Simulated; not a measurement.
We consider ZrCl2 (R3m, No. 160), described by PBE-D3(BJ) (plane waves, PAW).

Rigid layers of the crystal as relaxed at this level are moved apart, starting from the relaxed spacing (run 1):

| run | layer repeat (Å) | energy against free layers (meV/Å²) | gap on the mesh (eV) |
|---|---|---|---|
| 1 | 6.4589 | -19.92 | 0.946 |
| 2 | 6.6589 | -19.11 | 0.947 |
| 3 | 7.0589 | -15.77 | 0.960 |
| 4 | 7.6589 | -10.67 | 0.989 |
| 5 | 9.6589 | -2.98 | 1.067 |

The lowest energy of these points lies at the relaxed layer repeat of 6.46 Å, the shortest one run; no compressed spacing was tried.

Spin–orbit coupling is not included.

The program is a code for electronic structure.
